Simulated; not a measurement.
Starting geometry of a relaxation of a model of amorphous Si$_{30}$C$_{18}$N$_{16}$, as a machine-learned potential (CHGNet) left it. It is a model cell: composition and starting density were chosen by hand, and all elements were melted together.

```
C9N8Si15
1.0
    9.34536     0.00000     0.00000
    0.00000     9.34536     0.00000
    0.00000     0.00000     9.34536
Si C N
30 18 16
Direct
  0.11252   0.44797   0.47365
  0.26551   0.13124   0.74898
  0.17431   0.60413   0.18385
  0.25534   0.44072   0.87754
  0.81733   0.92229   0.54162
  0.27653   0.26578   0.53652
  0.86229   0.72077   0.80688
  0.51243   0.65106   0.82172
  0.91193   0.04201   0.84869
  0.85476   0.54882   0.24984
  0.42178   0.58506   0.11411
  0.57226   0.56661   0.37976
  0.35599   0.91325   0.19885
  0.60398   0.15073   0.74483
  0.61818   0.83736   0.39166
  0.98180   0.84061   0.07549
  0.86738   0.18041   0.53535
  0.48502   0.36493   0.65249
  0.66266   0.28402   0.44737
  0.49153   0.00085   0.93729
  0.90589   0.58830   0.56475
  0.02483   0.01677   0.26038
  0.38667   0.83016   0.69902
  0.30125   0.72079   0.39853
  0.14115   0.85427   0.63732
  0.54239   0.28417   0.23285
  0.21501   0.17079   0.06253
  0.30899   0.18630   0.30161
  0.64980   0.78709   0.12205
  0.17806   0.88849   0.92340
  0.79653   0.28657   0.04940
  0.71008   0.68091   0.28782
  0.72644   0.55163   0.63190
  0.62627   0.46266   0.54357
  0.90682   0.17692   0.00737
  0.84882   0.42561   0.09424
  0.96931   0.55853   0.87674
  0.98932   0.64343   0.13121
  0.07895   0.50474   0.79031
  0.78632   0.06918   0.69081
  0.10384   0.00452   0.76806
  0.21831   0.98441   0.33715
  0.31220   0.99393   0.02653
  0.93999   0.52968   0.02767
  0.44778   0.02033   0.74497
  0.01664   0.15787   0.10831
  0.69250   0.64727   0.74063
  0.64928   0.23855   0.06233
  0.59900   0.15455   0.95711
  0.41592   0.48870   0.79055
  0.20836   0.56623   0.37062
  0.47211   0.71854   0.46970
  0.54332   0.91608   0.23495
  0.93842   0.50323   0.40791
  0.49462   0.47124   0.23891
  0.53763   0.67725   0.00840
  0.91531   0.03214   0.42205
  0.25490   0.25485   0.89663
  0.05864   0.50700   0.64502
  0.26676   0.51287   0.04985
  0.20157   0.87396   0.45046
  0.94562   0.77448   0.61960
  0.31831   0.73136   0.20468
  0.86280   0.86741   0.92285
```

All values below come from PBE, scalar-relativistic without spin-orbit coupling (plane waves to 420 eV, PAW). Sampling: the zone centre alone; Fermi-Dirac width 0.02 eV; no spin polarisation. The cell may change its volume and shape.

Bonds are counted up to Si-Si 2.60 Å, Si-C 2.19 Å, Si-N 2.16 Å, C-C 1.78 Å, C-N 1.76 Å, N-N 1.70 Å. Two cations that share two anions don't count as bonded, nor two that share one unless they lie closer than Si-Si 2.38 Å, Si-C 2.00 Å, C-C 1.63 Å.

**Question.** What does the relaxation do?

**Answer.** The energy falls by 59 meV/atom in 19 steps, and the largest force component goes from 2.00 to 0.010 eV/Å. The calculation finished and met its thresholds. The volume changes by -1.5 %, to 804.1 Å³ (the energy change holds a step of up to some meV/atom where a fresh plane-wave basis is taken at the new cell). Stress components of up to 0.1 GPa stay. Mean coordination at one set of cut-offs (metal atoms count anions alone where O, N, F or Cl are present): Si 3.80 to 3.87, C 3.44 to 3.44, N 3.12 to 3.12. A later run seeded with moments lost them.

**Question.** Which 6 atoms move most, and how (Å, apart from the cell's own change and a common shift)?

**Answer.** 
```json
[
 {"atom": "Si23", "dx": "-0.23", "dy": "-0.09", "dz": "0.35"},
 {"atom": "Si17", "dx": "0.27", "dy": "0.17", "dz": "-0.18"},
 {"atom": "Si29", "dx": "-0.28", "dy": "0.12", "dz": "-0.07"},
 {"atom": "C48", "dx": "0.12", "dy": "0.09", "dz": "-0.20"},
 {"atom": "Si1", "dx": "-0.15", "dy": "-0.18", "dz": "0.08"},
 {"atom": "Si25", "dx": "-0.12", "dy": "0.10", "dz": "-0.16"}
]
```
